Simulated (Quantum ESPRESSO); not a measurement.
Quantum ESPRESSO 7.5, DFT, PBE, plane waves, SSSP 1.1.2 efficiency PBE: Al(100) slab of 7 layers, 1x1, atoms displaced (Al7), unrelaxed, 7 atoms. Basis and mesh were picked for this test and aren't claimed converged.

* **cell**: 2.86, 2.86, 28.15 Å; 90, 90, 90°
* **distance to the nearest atom**: 2.64 to 2.77 Å
* **task**: scf
* **k mesh**: 6×6×1
* **ecutwfc**: 45 Ry
* **ecutrho**: 360 Ry
* **occupations**: smearing
* **smearing**: mv
* **degauss**: 0.02 Ry
* **conv_thr**: 7e-09 Ry
* **tprnfor**: true
* **tstress**: false
* **k-point pools (-nk)**: 8
* **diagonalization**: david (default)
* **k-points computed**: 20
* **bands**: 15
* **electrons**: 21
* **G-vectors of the density**: 179917
* **FFT grid**: 36×36×324

Settings of this run: mixing_mode = TF, mixing_beta = 0.2, mixing_ndim = 8; 8 ranks.

```
SCF iteration  band solver's avg # of iterations (first pass)  estimated scf accuracy (Ry)
-------------  ----------------------------------------------  ---------------------------
1                                                         3.1                   0.49119343
2                                                         1.4                   0.39362939
3                                                         1.4                   0.02342302
4                                                         6.1                   0.01991340
5                                                         1.3                   0.04493303
6                                                         1.0                   0.03236065
7                                                         1.0                   0.02188394
8                                                         1.8                   0.00732856
9                                                         1.7                   0.00732416
10                                                        3.0                   0.00845620
11                                                        1.1                   0.00840745
12                                                        1.2                   0.00376132
13                                                        2.6                   0.00257828
14                                                        3.8                   0.00395639
…                                                           …                            …
21                                                        2.0                   0.00064919
22                                                        2.5                   0.00032193
23                                                        1.7                   0.00004689
24                                                        4.0                   0.00009816
25                                                        2.8                   0.00003749
26                                                        2.5                   0.00000669
27                                                        5.1                   0.00002506
28                                                        2.0                   0.00000235
…                                                           …                            …
34                                                        1.6                   0.00000007
35                                                        2.2                   0.00000009
36                                                        2.9                   0.00000004
37                                                        1.8                   0.00000002
38                                                        1.8                   0.00000001
39                                                        2.2                   0.00000001
40                                                        1.1                   0.00000001
41                                                        2.0                      6.8E-09
```

It converged after 41 SCF iterations.

### Question
The cycle is slow. Which setting should be changed?

### Answer
This is not unique; one that fits is mixing_mode = plain (19 SCF iterations) or mixing_beta = 1 (19 SCF iterations) or mixing_mode = local-TF (20 SCF iterations), all else kept. The other changes of this size gave: mixing_beta = 0.7 (26); mixing_beta = 0.4 (30); mixing_beta = 0.1 (80). The first change moves the result by: energy equal as printed, forces (largest component) 0.062 meV/Å. Counts are of single runs.
